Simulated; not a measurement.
Start of a relaxation of Sc-slab on WS2 (a run towards one local minimum of the spacing) (WS2 trigonal-prismatic (1H); with S of the lower layer towards Sc of the upper; layers strained to one cell):

```yaml
crystal:
  lattice:
    - [3.15936, 0.00000, 0.00000]
    - [-1.57968, 2.73608, 0.00000]
    - [0.00000, 0.00000, 31.69000]
  atoms:
    - { symbol: S, position: [0.66667, 0.33333, 0.28400] }
    - { symbol: W, position: [0.33333, 0.66667, 0.33354] }
    - { symbol: S, position: [0.66667, 0.33333, 0.38309] }
    - { symbol: Sc, position: [0.33333, 0.66667, 0.47460] }
    - { symbol: Sc, position: [0.66667, 0.33333, 0.55506] }
    - { symbol: Sc, position: [0.33333, 0.66667, 0.63553] }
    - { symbol: Sc, position: [0.66667, 0.33333, 0.71600] }
```

Method: PBE (plane waves to 420 eV, PAW). Scalar-relativistic, without spin–orbit coupling. Its k-point mesh 15×15×1, Fermi–Dirac width 0.05 eV. A dipole correction is on.

No dispersion term is used. Held fixed: the whole cell; x and y of atoms 6, 7 are held; free forces relaxed under 0.012 eV/Å.

### Question
What does it relax into, and how much energy is released?

### Answer
The energy falls by 0.587 eV, and the end has space group P3m1, which the start had and the run cannot lower; the largest move of an atom within the cell is 0.524 Å (Sc4).

```yaml
crystal:
  lattice:
    - [3.15936, 0.00000, 0.00000]
    - [-1.57968, 2.73608, 0.00000]
    - [0.00000, 0.00000, 31.69000]
  atoms:
    - { symbol: S, position: [0.66667, 0.33333, 0.29656] }
    - { symbol: W, position: [0.33333, 0.66667, 0.34614] }
    - { symbol: S, position: [0.66667, 0.33333, 0.39946] }
    - { symbol: Sc, position: [0.33333, 0.66667, 0.45806] }
    - { symbol: Sc, position: [0.66667, 0.33333, 0.54350] }
    - { symbol: Sc, position: [0.33333, 0.66667, 0.62776] }
    - { symbol: Sc, position: [0.66667, 0.33333, 0.71034] }
```
